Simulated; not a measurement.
The parent structure is Y in the hcp (Mg type) structure (space group P6_3/mmc, No. 194; a = 3.652 Å, c = 5.703 Å; relaxed with 0.1 eV smearing). Axes: x lies along a and z along c of the hexagonal cell.

Calculations: PBE, no SOC.

For the base:

| Quantity | Value |
|---|---|
| Volume per atom | 32.94 Å³ |

The change: uniaxial stress, 8 GPa tension along x, with the cell and atoms free to relax against it.

Estimate the effect on the energy relative to the base and volume per atom.

The energy goes up by 0.260 eV/atom; the volume per atom grows by 3.62 Å³ (32.94 Å³ → 36.56 Å³).

Load acts through the strain it causes; cell and atoms are relaxed under it. Stability under load was not tested beyond the relaxation. The final runs are not spin-polarised. Under uniaxial stress, 8 GPa tension along x the cell changed shape so far that it is another structure.
